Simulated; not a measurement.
Starting geometry of a relaxation of a model of amorphous Si₂₄O₄₉K₂, as a machine-learned potential (CHGNet) left it. It is a model cell: composition and starting density were chosen by hand, and all elements were melted together.

```xyz
75
Lattice="10.4882 0.0000 0.0000 0.0000 10.4882 0.0000 0.0000 0.0000 10.4882" Properties=species:S:1:pos:R:3 pbc="T T T"
Si     4.5663     7.2593     4.3461
Si     1.4359     7.3394     0.6195
Si    10.1885     9.8248     0.5350
Si     5.0418     8.6074     6.9370
Si     1.5586     3.3594     0.3232
Si     6.8484     7.7896     9.2202
Si     9.1699     7.1483     7.4286
Si     8.0162     2.3270     3.9278
Si     2.6607     3.5330     7.1080
Si     7.3975     4.1790     8.2738
Si     7.1803     1.6148     6.9315
Si     3.1464     5.3639     9.7231
Si     8.7694     9.9302     8.4978
Si     4.3382     0.9314     7.7376
Si     3.4250     9.2265     2.2480
Si     3.9767     1.3332     0.3713
Si     5.4276     3.4317     2.2956
Si     3.1298     4.4799     4.1860
Si     8.7891     9.8227     3.1378
Si     6.0896     5.5238     0.1716
Si     0.9996     0.1790     3.1012
Si     0.0529     4.4527     8.1082
Si     7.2849     7.8620     5.1264
Si     0.5126     3.1323     3.2086
O     10.4387     6.1117     7.7133
O      6.6129     5.0285     7.1776
O      6.6698     7.0867     0.2141
O      0.6519     0.2579     1.4954
O      9.6607     0.1419     9.6874
O      6.1719     6.8408     4.4676
O      1.0240     3.7131     7.0059
O      1.0807     1.6831     3.7078
O      3.1178     4.5067     8.3346
O      7.7194     2.2537     5.5253
O      7.1332     4.5608     9.8791
O      8.2780     0.4623     7.3433
O      9.6413     8.7170     7.7420
O      5.6346     1.1101     6.7523
O      4.5697     0.9957     9.3591
O      8.5487     7.1329     5.8973
O      6.9945     2.5917     8.2030
O      3.3451     4.0636     5.7409
O      9.0216     3.9937     8.0470
O      8.9328     9.4147     1.5458
O      2.7226     4.4820     0.5459
O      1.5385     4.2548     3.8188
O      7.9987     6.8642     8.5076
O      4.5148     8.4585     3.2224
O      0.5395     6.4109     1.4827
O      2.1900     6.6917     9.7141
O      5.0167     2.3725     1.1151
O      9.3976     3.2263     3.6582
O      6.7552     2.9948     3.1435
O      3.5731     6.0386     3.9649
O     10.2767     9.8363     3.8340
O      5.4572     7.8792     8.3438
O      3.9755    10.4442     1.2771
O      0.5543     8.5900    10.4006
O      4.1315     3.5737     3.2700
O      2.7201     8.1143     1.3243
O      2.4654     1.9777     0.1389
O      2.4006     9.9062     3.3398
O      7.8967     8.6820     3.8580
O      6.4602     8.8865     6.1300
O      4.1214     7.7383     5.8815
O      7.4720     9.2918     9.2818
O      4.6870     5.7412     9.9182
O      0.5353     3.2188     1.5784
O      8.1572     0.8223     3.3035
O      5.8713     4.8976     1.6680
O      3.1271     1.9700     7.3464
O      0.6560     3.9401     9.5592
O      4.0083     9.8347     7.3465
K      8.7462     5.9624     2.3198
K      1.8267     8.2637     7.6712
```

The numbers are results of PBE, scalar-relativistic without spin-orbit coupling (plane waves to 420 eV, PAW), not measurements. Sampling: the zone centre alone; Fermi-Dirac width 0.02 eV; no spin polarisation. The cell may change its volume and shape.

Bonds are counted up to Si-Si 2.60 Å, Si-O 1.90 Å, Si-K 3.45 Å, O-O 1.58 Å, O-K 3.23 Å, K-K 4.47 Å. Two cations that share two anions don't count as bonded, nor two that share one unless they lie closer than Si-Si 2.38 Å, Si-K 3.36 Å, K-K 4.34 Å.

Question: What does the relaxation do?

Answer: The energy falls by 11 meV/atom in 14 steps, and the largest force component goes from 1.89 to 0.016 eV/Å. The run converged. The volume changes by -1.5 %, to 1136.0 Å³ (the energy change holds a step of up to some meV/atom where a fresh plane-wave basis is taken at the new cell). Stress components of up to 0.0 GPa stay. Mean coordination at one set of cut-offs (metal atoms count anions alone where O, N, F or Cl are present): Si 4.00 to 4.00, O 2.16 to 2.12, K 5.00 to 4.00. A later run seeded with moments lost them.

Question: Which 12 atoms move most, and how (Å, apart from the cell's own change and a common shift)?

Answer: 
```json
[
 {"atom": "K74", "dx": "0.13", "dy": "0.10", "dz": "-0.30"},
 {"atom": "O49", "dx": "0.20", "dy": "0.18", "dz": "0.13"},
 {"atom": "O26", "dx": "-0.14", "dy": "0.18", "dz": "0.06"},
 {"atom": "K75", "dx": "-0.08", "dy": "0.18", "dz": "-0.12"},
 {"atom": "O60", "dx": "0.15", "dy": "0.06", "dz": "-0.13"},
 {"atom": "O57", "dx": "0.19", "dy": "-0.04", "dz": "0.06"},
 {"atom": "O27", "dx": "-0.16", "dy": "-0.04", "dz": "0.05"},
 {"atom": "O67", "dx": "-0.03", "dy": "-0.09", "dz": "-0.15"},
 {"atom": "O29", "dx": "-0.17", "dy": "0.03", "dz": "0.01"},
 {"atom": "O47", "dx": "0.04", "dy": "0.02", "dz": "0.16"},
 {"atom": "O70", "dx": "-0.16", "dy": "-0.02", "dz": "-0.02"},
 {"atom": "Si2", "dx": "0.12", "dy": "0.11", "dz": "-0.01"}
]
```
